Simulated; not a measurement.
Consider TiB$_{2}$ (space group P6/mmm, No. 191; a = 3.017 Å, c = 3.185 Å).

All numbers come from PBEsol/PAW, without spin-orbit coupling.

Base values:

```
Item        Value
--------  -------
Band gap     zero
Pressure  0.0 GPa
```

Modification: an isotropic linear strain of +1.00 %; the atoms relax in the strained cell.

Question: What happens to the band gap?

Answer: The band gap is still zero.

Question: Estimate the effect on the energy relative to the base.

Answer: The energy rises by 6.1 meV/atom.

Question: How does this affect the pressure?

Answer: The pressure (mean of the normal stresses, compression positive) goes from zero to -7.6 GPa.

The mesh was chosen for an insulator and is coarse for the gapless case. Whether these cells are dynamically stable was not tested. The final runs are not spin-polarised.
